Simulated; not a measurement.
HfO2 (P2_1/c), PBEsol, rigid bands. Band gap 3.97 eV, N_c = 5.10e19 cm⁻³ and N_v = 1.91e20 cm⁻³ at 300 K, conductivity masses along z (a = (5.10, 0.00, 0.00) Å; b = (0.00, 5.18, 0.00) Å; c = (-0.88, 0.00, 5.20) Å) of 2.84 mₑ (electrons) and 2.32 mₑ (holes). Take k_BT = 0.02585 eV.

Task: A film of it is 3 nm thick, with its normal along the direction named. Estimate the confinement energies in an infinite well.

Result: ħ²π²/(2m t²) = 0.376 eV·nm²/(m/mₑ × t²) gives 14.7 meV for electrons and 18.0 meV for holes, so the gap would widen to about 4.00 eV. Finite barriers and nonparabolic bands lower this, and with several valleys or bands the heaviest mass along the normal sets the lowest level, not this average.

Task: What thermal injection velocity √(2k_BT/πm) limits a ballistic channel along the direction named?

Result: 3.19e6 cm/s for electrons and 3.53e6 cm/s for holes, a ratio of √(m_h/m_e) = 0.904, for dilute carriers.

Task: Find the intrinsic carrier density and the intrinsic Fermi level.

Result: n_i = √(N_c N_v) exp(−E_g/2k_BT) = 4.4e-14 cm⁻³. The level lies (k_BT/2) ln(N_v/N_c) = 17 meV from mid-gap (positive towards the conduction band). Each 0.1 eV added to the gap lowers n_i by a factor of 6.9.

Rigid bands with the computed gap, which PBEsol underestimates, so the real intrinsic density is far lower; masses take one relaxation time for all states. Spin-orbit coupling is left out; with 5d elements it also splits d-like band edges.
